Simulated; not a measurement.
Input:

```yaml
crystal:
  lattice:
    - [6.09520, 0.00000, 0.00000]
    - [0.00000, 6.09520, 0.00000]
    - [0.00000, 0.00000, 6.09520]
  atoms:
    - { symbol: Se, position: [0.24845, 0.24845, 0.75155] }
    - { symbol: Se, position: [0.75155, 0.24845, 0.24845] }
    - { symbol: Se, position: [0.24845, 0.75155, 0.24845] }
    - { symbol: Se, position: [0.75155, 0.75155, 0.75155] }
    - { symbol: Cd, position: [0.00000, 0.00000, 0.50000] }
    - { symbol: Cd, position: [0.50000, 0.00000, 0.00000] }
    - { symbol: Cd, position: [0.00000, 0.50000, 0.00000] }
    - { symbol: Hg, position: [0.50000, 0.50000, 0.50000] }
```

No spin polarisation.

Level of theory: PBEsol (plane waves to 420 eV, PAW, no spin-orbit coupling). Γ-centred 6×6×6 mesh, Fermi–Dirac width 0.05 eV.

Problem. Estimate the band gap.

Solution. 0.08 eV.

Problem. Estimate the gap character (in this cell's own zone, which can be folded).

Solution. Direct at Γ.

Each cell is one ordered arrangement of few atoms, which overstates ordering effects compared with a random alloy. With Hg present, leaving out spin-orbit coupling can change the band edges. Whether these cells are dynamically stable was not tested. The cell was made from HgSe by this change: x(Cd) = 0.75, 8 atoms, P-43m. The zero or small gap of Cd3HgSe4 may open or grow at a better level of theory.

The program is a code for electronic structure.
